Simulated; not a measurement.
The parent structure is GaN in the zinc blende structure (space group F-43m, No. 216; a = 4.5488 Å). Axes: x, y, z lie along the cube axes.

Calculations: Kohn–Sham DFT with the PBE functional, run with PAW and 420 eV plane waves, without spin-orbit coupling, earlier PAW set.

Before the change:

| Quantity | Value |
|---|---|
| Smallest direct gap | 1.54 eV |

Perturbation: a free-standing slab of 1 layer (2 atoms, 2 a layer) is cut normal to [110], with 15 Å of vacuum and the in-plane cell held at bulk.

Q: Estimate the effect on the gap character and smallest direct gap.

A: The gap character amounts to indirect, U → Γ; the smallest direct gap rises by 0.41 eV (1.54 eV → 1.95 eV).

No phonon test of stability was made. This is not the structure that GaN has at room temperature and ambient pressure. k-point labels follow each cell's own Brillouin zone.
